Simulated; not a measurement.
Cell and atoms of amorphous silicon nitride (Si30N40):

```yaml
crystal:
  lattice:
    - [9.49725, -0.08649, -0.15810]
    - [-0.08649, 9.45407, 0.17594]
    - [-0.15810, 0.17594, 9.42029]
  atoms:
    - { symbol: Si, position: [0.23058, 0.95554, 0.22012] }
    - { symbol: Si, position: [0.88268, 0.98512, 0.54959] }
    - { symbol: Si, position: [0.49584, 0.90428, 0.36348] }
    - { symbol: Si, position: [0.14163, 0.72183, 0.71140] }
    - { symbol: Si, position: [0.79545, 0.38528, 0.18520] }
    - { symbol: Si, position: [0.43547, 0.39818, 0.61116] }
    - { symbol: Si, position: [0.58302, 0.14886, 0.13383] }
    - { symbol: Si, position: [0.42992, 0.88720, 0.67635] }
    - { symbol: Si, position: [0.93407, 0.90027, 0.87513] }
    - { symbol: Si, position: [0.14003, 0.22676, 0.57146] }
    - { symbol: Si, position: [0.68439, 0.48475, 0.74279] }
    - { symbol: Si, position: [0.19427, 0.94828, 0.47517] }
    - { symbol: Si, position: [0.39582, 0.60046, 0.85072] }
    - { symbol: Si, position: [0.16383, 0.39856, 0.77696] }
    - { symbol: Si, position: [0.70213, 0.92242, 0.08507] }
    - { symbol: Si, position: [0.82245, 0.21051, 0.94038] }
    - { symbol: Si, position: [0.44997, 0.73023, 0.12322] }
    - { symbol: Si, position: [0.73426, 0.67263, 0.99452] }
    - { symbol: Si, position: [0.38856, 0.16093, 0.83193] }
    - { symbol: Si, position: [0.01257, 0.73497, 0.41711] }
    - { symbol: Si, position: [0.51295, 0.43946, 0.12701] }
    - { symbol: Si, position: [0.70154, 0.27329, 0.42458] }
    - { symbol: Si, position: [0.27845, 0.27652, 0.10181] }
    - { symbol: Si, position: [0.00924, 0.42562, 0.45820] }
    - { symbol: Si, position: [0.25443, 0.46857, 0.36032] }
    - { symbol: Si, position: [0.26286, 0.87111, 0.91972] }
    - { symbol: Si, position: [0.82260, 0.72428, 0.62969] }
    - { symbol: Si, position: [0.11745, 0.13549, 0.95938] }
    - { symbol: Si, position: [0.53125, 0.65638, 0.47721] }
    - { symbol: Si, position: [0.64550, 0.17345, 0.66723] }
    - { symbol: N, position: [0.30145, 0.28159, 0.69123] }
    - { symbol: N, position: [0.39897, 0.78675, 0.83150] }
    - { symbol: N, position: [0.68669, 0.52117, 0.11475] }
    - { symbol: N, position: [0.53154, 0.83511, 0.53930] }
    - { symbol: N, position: [0.50315, 0.06261, 0.73139] }
    - { symbol: N, position: [0.59831, 0.78451, 0.03893] }
    - { symbol: N, position: [0.25462, 0.84265, 0.61214] }
    - { symbol: N, position: [0.84668, 0.38053, 0.37436] }
    - { symbol: N, position: [0.44796, 0.24077, 0.02137] }
    - { symbol: N, position: [0.69737, 0.09224, 0.01188] }
    - { symbol: N, position: [0.25348, 0.04882, 0.87191] }
    - { symbol: N, position: [0.34678, 0.39547, 0.22222] }
    - { symbol: N, position: [0.72684, 0.29229, 0.78868] }
    - { symbol: N, position: [0.95608, 0.08511, 0.89890] }
    - { symbol: N, position: [0.11202, 0.86630, 0.33182] }
    - { symbol: N, position: [0.89044, 0.31439, 0.06547] }
    - { symbol: N, position: [0.42072, 0.57325, 0.02991] }
    - { symbol: N, position: [0.03642, 0.35692, 0.64602] }
    - { symbol: N, position: [0.22675, 0.56760, 0.77796] }
    - { symbol: N, position: [0.62985, 0.28907, 0.24245] }
    - { symbol: N, position: [0.49963, 0.48389, 0.76248] }
    - { symbol: N, position: [0.68779, 0.59485, 0.57345] }
    - { symbol: N, position: [0.18267, 0.11712, 0.13589] }
    - { symbol: N, position: [0.48763, 0.72691, 0.30542] }
    - { symbol: N, position: [0.09617, 0.81277, 0.86194] }
    - { symbol: N, position: [0.15735, 0.32024, 0.41501] }
    - { symbol: N, position: [0.00264, 0.67130, 0.60303] }
    - { symbol: N, position: [0.85601, 0.82950, 0.45144] }
    - { symbol: N, position: [0.34003, 0.00108, 0.36858] }
    - { symbol: N, position: [0.56914, 0.29961, 0.54684] }
    - { symbol: N, position: [0.30696, 0.84720, 0.09883] }
    - { symbol: N, position: [0.38894, 0.52560, 0.48474] }
    - { symbol: N, position: [0.84302, 0.89263, 0.71149] }
    - { symbol: N, position: [0.77543, 0.61540, 0.82961] }
    - { symbol: N, position: [0.17227, 0.31268, 0.94346] }
    - { symbol: N, position: [0.75637, 0.12156, 0.53022] }
    - { symbol: N, position: [0.08800, 0.57091, 0.36619] }
    - { symbol: N, position: [0.59705, 0.99063, 0.23340] }
    - { symbol: N, position: [0.06738, 0.06171, 0.54335] }
    - { symbol: N, position: [0.84836, 0.82742, 0.02431] }
```

Methods: PBE, scalar-relativistic without spin-orbit coupling; r2SCAN, scalar-relativistic without spin-orbit coupling; HSE06, scalar-relativistic without spin-orbit coupling. Neutral PBE cell, which sets geometry, pressure and energy: sampling: a 2×2×2 Γ-centred mesh; Fermi-Dirac width 0.02 eV; no spin polarisation. Exact exchange is cut at the faces of this 9 Å cell, which leaves hybrid gaps a finite-size error.

It comes from a melt-quench run on a machine-learned potential (CHGNet), relaxed afterwards by DFT. N atoms were pushed apart during the dynamics, to hinder bonds among them. The hot cell started wider than the set density and was brought back towards it in steps. It is the lowest in DFT energy of 2 quenches. It is a model cell: composition and starting density were chosen by hand, and all elements were melted together. No dispersion term was used. Cooling ran many orders faster than in experiment, which tends to leave more defects and strain. One small periodic cell is one sample of the glass; other quenches scatter about these values. The volume was held where the preparation left it and the shape relaxed.

**Question.** Give the pressure, the energy against reference phases and the spacing of the highest filled and lowest empty levels.

**Answer.** 
```json
{
  "Pressure on a 2×2×2 Γ-centred mesh": "-50.8 kbar",
  "Largest force and stress component on that mesh (the relaxation ran on the zone centre alone)": "0.07 eV/Å and 5.1 GPa",
  "Energy relative to beta Si3N4 (lowest mix at this level among the phases computed, not always the ambient ones)": "361 meV/atom",
  "Level gap on a 2×2×2 Γ-centred mesh (PBE)": "2.28 eV",
  "Level gap at the zone centre (PBE)": "2.29 eV",
  "Level gap at the zone centre (r2SCAN)": "2.72 eV",
  "Level gap at the zone centre (HSE06)": "3.61 eV",
  "Distance between the nearest levels spread over more than a fifth of the atoms or a third of the atoms of their main element (six at least) (PBE, zone centre)": "2.68 eV"
}
```

**Question.** At PBE and the zone centre, how localised are the states just below and above the Fermi level (participation number: the atoms over which a state spreads)?

**Answer.** The highest filled state is spread over 3.0 atoms' worth, largest on N46, with weights by element (charge in smoothed Voronoi cells) N 0.88, Si 0.12. The lowest empty state is spread over 32.2 atoms' worth, largest on Si19, with weights by element (charge in smoothed Voronoi cells) Si 0.51, N 0.49.

At PBE the levels at the filled edge of the gap are localised (band-tail or defect states), and the nearest spread-out levels lie 2.7 eV apart at the zone centre.

Bonds are counted up to Si-Si 2.60 Å, Si-N 2.34 Å, N-N 1.70 Å. Two cations that share two anions don't count as bonded, nor two that share one unless they lie closer than Si-Si 2.38 Å.

A PBE run started with 1 μB on atoms that lack a bond or may hold spare charge lost its moments; other starts weren't tried.
